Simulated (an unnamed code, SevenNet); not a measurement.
For ZrSiO₄ (I4₁/amd, No. 141), the machine-learned potential SevenNet-l3i5 (trained on PBE and PBE+U data) gives:

```
Item                  Result
-------------------  -------
lattice parameter a  6.707 Å
c axis length        6.042 Å
```

What does r²SCAN-D4 (PAW; the unnamed code) give for the same quantities?


- lattice constant a: 6.610 Å (drops by 1.4 %)
- lattice parameter c: 5.981 Å (drops by 1.0 %)

Changes are worked out from the printed values.

Unless a cell is named, each level is at its own relaxed cell (SevenNet-l3i5 11.32, r²SCAN-D4 10.89 Å³/atom).

The unnamed code's density-functional and Hartree–Fock values are scalar-relativistic unless marked +SOC, with PAW data made under PBE.
